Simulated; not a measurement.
Take CaS in the rock salt structure (space group Fm-3m, No. 225; a = 5.633 Å) as the base. Axes: x, y, z lie along the cube axes.

All numbers come from PBEsol, no spin-orbit coupling.

Before the change:

The pressure comes out as 0.0 kbar, the valence-band top at Γ comes out as 0.00, 0.00, 0.00 eV and the smallest direct gap is 3.00 eV.

It is then changed as follows: uniaxial strain ε_zz = −1.50 %, all other strain components held at zero, atoms relaxed at fixed cell.

**Question.** Estimate the effect on the pressure.

**Answer.** The pressure (mean of the normal stresses, compression positive) goes from zero to 9.9 kbar.

**Question.** Predict the new valence-band top at Γ.

**Answer.** The valence-band top at Γ (three highest levels, from the VBM) changes from 0.00, 0.00, 0.00 eV to 0.00, -0.02, -0.02 eV.

**Question.** How does this affect the smallest direct gap?

**Answer.** The smallest direct gap decreases by 0.05 eV, from 3.00 eV to 2.95 eV.

**Question.** Predict the new energy relative to the base.

**Answer.** The energy rises by 2.3 meV/atom.

No phonon test of stability was made.
